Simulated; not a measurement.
Elastic constant C12 (GPa) of solids drawn from the class of intermetallic compounds, at two levels: PBE (plane waves, PAW), and r²SCAN (PAW).

```tsv
solid	PBE	r²SCAN	shift (%)
CsCl-type CuZn	109	127	+16.5
fluorite PtAl2	108	117	+8.3
L1₂ (Cu3Au-type) Al3Sc	39.9	41.7	+4.5
L1₂ (Cu3Au-type) Pt3Ti	181	199	+9.9
CsCl-type PdIn	101	122	+21
fluorite AuAl2	87.6	97.4	+11.2
L1₀ (CuAu-type) CuAu	128	149	+16.4
CsCl-type RuAl	148	158	+6.8
L1₀ (CuAu-type) TiAl	64.6	66.5	+2.9
```

The shifts, taken from the rounded constants, run from +2.9 % to +21 %, with a median of +9.9 %.

Over all 9 rows r²SCAN is the larger in 9.

The program's runs of these crystals have no spin polarisation. A magnetic state wasn't tried for fluorite PtAl2, L1₂ (Cu3Au-type) Al3Sc, L1₂ (Cu3Au-type) Pt3Ti, CsCl-type PdIn, L1₀ (CuAu-type) TiAl with meta-GGA or hybrid levels, which favour moments.

Spin–orbit coupling is left out, also for the solids with elements from indium on (fluorite PtAl2, L1₂ (Cu3Au-type) Pt3Ti, CsCl-type PdIn, fluorite AuAl2, L1₀ (CuAu-type) CuAu); its size isn't shown.

For the two L1₀ solids, C12 refers to the axes of the two-atom primitive tetragonal cell, which are turned by 45° about c from the face-centred (CuAu-type) axes; C12 differs between the two settings.

Each level is taken at its own relaxed cell. The program's density-functional and Hartree–Fock values are scalar-relativistic unless marked +SOC, with PAW data made under PBE.
